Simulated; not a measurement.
A working input for a (101) slab of Zr (cut from a parent of space group no. 194; 6 atoms in the cell) (DFT, LDA (PW92), plane waves, default PAW files made with PBE):

Input:
```yaml
# Zr
crystal:
  lattice:
    - [3.239230, 0.000000, 0.000000]
    - [1.619615, 5.883988, 0.000000]
    - [0.000000, 0.000000, 22.986700]
  atoms:
    - { symbol: Zr, position: [0.700654, 0.117387, 0.347160] }
    - { symbol: Zr, position: [-0.002297, 0.453280, 0.433714] }
    - { symbol: Zr, position: [0.326712, 0.910759, 0.459232] }
    - { symbol: Zr, position: [0.642800, 0.227569, 0.545277] }
    - { symbol: Zr, position: [0.882102, 0.677806, 0.563812] }
    - { symbol: Zr, position: [0.259542, 0.994172, 0.650805] }
basis:
  ecutwfc: 420.0
kpoints:
  mp_grid: { grid: [9, 5, 1] }
hamiltonian:
  xc: lda
  pseudopotentials: { kind: paw }
scf:
  occupations: { method: cold, width: 0.2 }
output:
  forces: true
  eigenvalues: true
  stress: true
```

The run converged in 8 iterations: free energy E − TS (on the zero of these files) -24458.1820 eV; Fermi level (on the code's own zero) 2.12 eV; pressure averaged over the cell with its vacuum -4.16 GPa; largest force (vector length) 1.792 eV/Å. Each of these slips is then made, one at a time:

(1)
```diff
-  occupations: { method: cold, width: 0.2 }
+  occupations: { method: fixed }
```

(2)
```diff
-  occupations: { method: cold, width: 0.2 }
+  occupations: { method: mv, width: 0.2 }
```

### Question
What happens in each case?

### Answer

(1) Fixed (insulator-type) occupations in a metal. The run converged in 23 iterations without an error; against the sound input the free energy rises by 41.4 meV/atom and the largest force goes from 1.792 to 1.644 eV/Å. The full log also holds (shortened here): “WARN: iter 1: σ=0 fill of 36 bands saw a band overlap (occupied 2.3646 eV > unoccupied 1.9718 eV) — on an unconverged iterate often a transient of an (band_overlap_at_count)”.

(2) A value that the program does not know. The program stopped before any SCF iteration.
```
Error: YAML parse error: error: line 22 column 26: unknown occupation method `mv` (expected fermi_dirac | gaussian | methfessel_paxton | cold | fixed | tetrahedron | tetrahedron_uncorrected | explicit)
  --> <input>:22:26
   |
20 |   pseudopotentials: { kind: paw }
21 | scf:
22 |   occupations: { method: mv, width: 0.2 }
   |                        [...]
```

The starting cell comes from a database of computed structures (which also holds hypothetical and non-ambient phases and stackings), without a prior relaxation at this level. The slab is cut from that crystal, and its faces are unrelaxed. Its atoms were displaced at random. In the base run, forces exceed 1 eV/Å.

Left out of this page: 4 runs of the series outside the window shown, repeating another row's setting, or not comparable; 1 run of the series stopped by limits of time or memory.
